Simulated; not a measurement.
A run: Ir with a change (biaxial strain −0.74 %, plane normal [001], relaxed out of plane); PBE (plane waves to 420 eV, PAW, without spin-orbit coupling), earlier PAW set.

Input:

Input:
```yaml
crystal:
  lattice:
    - [2.7171430358, 0, 0]
    - [0, 2.7171430358, 0]
    - [1.3585715179, -1.3585715179, 1.942795803]
  atoms:
    - { symbol: Ir, position: [0, 0, 0] }
basis: { ecutwfc: 420, ecutrho_ratio: 4, xc_grid: 2, fft_grid_basis: typed }
kpoints: { mp_grid: { grid: [29, 29, 29] } }
hamiltonian:
  xc: pbe
  dispersion: none
  pseudopotentials: { paw: { folder: ./paw }, kind: paw }
scf: { occupations: { method: fermi_dirac, width: 0.1 } }
relax: { f_tol: 0.005, max_steps: 50, cell: { stress_tol: 0.01, fix: [a, b, gamma] } }
output: { forces: true, stress: true }
checkpoint: { write: state.ck, write_every: 1000 }
```

Output (explanatory and most iteration lines left out):

```
Relaxation: its limit of steps is 50 (relax.max_steps)
Pseudopotential: Ir, paw, valence charge 17
Crystal: 1 atoms, lattice volume = 14.343 Å³
Basis set: ecut = 420 eV, 283 PW (Γ), exchange–correlation on 40×40×40 points (8 copies of the dense FFT grid, shifted against one another)
Bands: 13, of which v1, the nominal top of the filled ones, is band 9 counted from 1 (8 counted from 0)
Symmetry: 16 space group operations
Space group: I4/mmm (ITA 139), of the structure as read, at distance tolerance 2.4e-5 Å
k-points: 1800 of 24389
Functional: x = pbe(κ = 0.804, μ = 0.2195149727645171), c = pbe(β = 0.06672455060314922)
SCF iter   1: F=—  HF=-11936.923636 eV  |F-HF|=—  |Δ(HF+E_count)|=         —  Δρ=4.83e-2  dr2=2.43e-1  ethr=3.10e-3  ⟨swp⟩=5.0  Hψ=121229  notcnv=0
SCF iter   2: F=—  HF=-11936.847356 eV  |F-HF|=—  |Δ(HF+E_count)|=   7.63e-2  Δρ=1.62e-2  dr2=7.98e-3  ethr=1.43e-3  ⟨swp⟩=2.7  Hψ=52330  notcnv=0
SCF 1 converged in 6 iterations: F = -11936.845898 eV  dr2 = 2.24e-9
relax step   1: F+E_penalty+E_count = -11936.84589757 eV  Δ(F+E_penalty+E_count) = +0.000e0 eV  max|allowed force component| = 0.000e0 eV/Å  Δτ_max = 0.0000 Å  P = +4.009 GPa  Ω = 14.343 Å³  fix = [a, b, gamma]  reactions: a +5.370, b +5.370 GPa  (6 SCF iters, dr2 threshold 1.00e-7 eV, accepted)
[... steps on the carried basis left out ...]
relax step   4: F+E_penalty+E_count = -11936.84600559 eV  Δ(F+E_penalty+E_count) = -1.949e-7 eV  max|allowed force component| = 0.000e0 eV/Å  Δτ_max = 0.0000 Å  P = +3.233 GPa  Ω = 14.374 Å³  energy of the carried Pulay correction = -1.636e-5 eV  fix = [a, b, gamma]  reactions: a +4.850, b +4.850 GPa  (2 SCF iters, dr2 threshold 5.02e-10 eV, accepted)
Crystal: 1 atoms, lattice volume = 14.374 Å³
SCF iter   1: F=—  HF=-11936.846021 eV  |F-HF|=—  |Δ(HF+E_count)|=         —  Δρ=6.96e-6  dr2=1.16e-9  ethr=1.17e-7  ⟨swp⟩=3.0  Hψ=182886  notcnv=0
SCF iter   2: F=—  HF=-11936.846022 eV  |F-HF|=—  |Δ(HF+E_count)|=   3.65e-7  Δρ=3.11e-6  dr2=2.02e-10  ethr=6.83e-12  ⟨swp⟩=2.4  Hψ=41095  notcnv=0
SCF 5 converged in 4 iterations: F = -11936.846022 eV  dr2 = 3.84e-13
SCF converged after 4 iterations
Free energy (F): -11936.846022 eV
Internal energy: -11936.815492 eV  (E = F + TS)
E sigma→0 (E₀):  -11936.830757 eV
Entropy (-TS):   -0.030529 eV (-30.529 meV/atom)
Fermi energy:    25.273021 eV
--- Forces (eV/Å), atoms counted from 1 ---
  atom   1  Ir    -0.00000000     0.00000000     0.00000000
--- Stress (GPa, compression-positive) ---
        4.849149       0.000000       0.000000
       -0.000000       4.849149       0.000000
        0.000000       0.000000      -0.001220
  P = ⅓ Tr σ = 3.2324 GPa (32.324 kbar)
--- Relaxed structure (4 steps of the walk, 3 accepted, 1 SCFs on fresh bases) ---
  cell:  # Å, volume = 14.3744 Å³
    - [2.7171430358, -1.0262342169440854e-111, -7.753624556537286e-33]
    - [-1.0262342169440854e-111, 2.7171430358, -2.1537845990381353e-33]
    - [1.3585715179, -1.3585715179, 1.9469989038239017]
  atoms:
    - { symbol: Ir, position: [0.0, 0.0, 0.0] }
```

No phonon test of stability was made. The final runs are not spin-polarised. The cell was made from Ir in the fcc (Cu type) structure (space group Fm-3m, No. 225) by this change: biaxial strain −0.74 %, plane normal [001], relaxed out of plane.
